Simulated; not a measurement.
Carrier properties of GaP (R3m)

Here is the system:

```xyz
2
Lattice="-0.0394 2.7208 2.7208 2.7208 -0.0394 2.7208 2.7208 2.7208 -0.0394" Properties=species:S:1:pos:R:3 pbc="T T T"
Ga    -0.0053    -0.0053    -0.0053
P      1.3559     1.3559     1.3559
```

All values below come from PBE with spin-orbit coupling, rigid bands (plane waves, PAW). Condition of this run: biaxial stress in (111) of -2.8 GPa (compression positive) (the target of the relaxation). How the cell was made: cell and atoms relaxed with PBEsol, then loaded as said.

```json
{
 "band_gap": "1.30 eV",
 "electron conductivity mass (300 K, dilute)": "0.20 mₑ",
 "hole conductivity mass (300 K, dilute)": "0.34 mₑ",
 "effective density of states N_c (300 K)": "4.6e18 cm⁻³",
 "effective density of states N_v (300 K)": "8.9e18 cm⁻³",
 "density_of_states_mass_electrons": "0.32 mₑ",
 "density_of_states_mass_holes": "0.50 mₑ",
 "Seebeck coefficient, n-type 1e19 cm⁻³, 300 K": "-176 μV/K",
 "best n-type power factor at 300 K for τ = 10 fs (best axis; densities from 1e16 to 1e21 cm⁻³ tried, whether or not they can be reached)": "25 μW/(cm·K²) at 3e20 cm⁻³",
 "Seebeck coefficient, p-type 1e19 cm⁻³, 300 K": "242 μV/K",
 "best p-type power factor at 300 K for τ = 10 fs (best axis; densities from 1e16 to 1e21 cm⁻³ tried, whether or not they can be reached)": "13.0 μW/(cm·K²) at 3e20 cm⁻³"
}
```

Rigid bands; masses and Seebeck coefficients take one relaxation time τ for all states and one kind of carrier; polarons and phonon drag are left out. Geometry: cell and atoms relaxed with PBEsol.
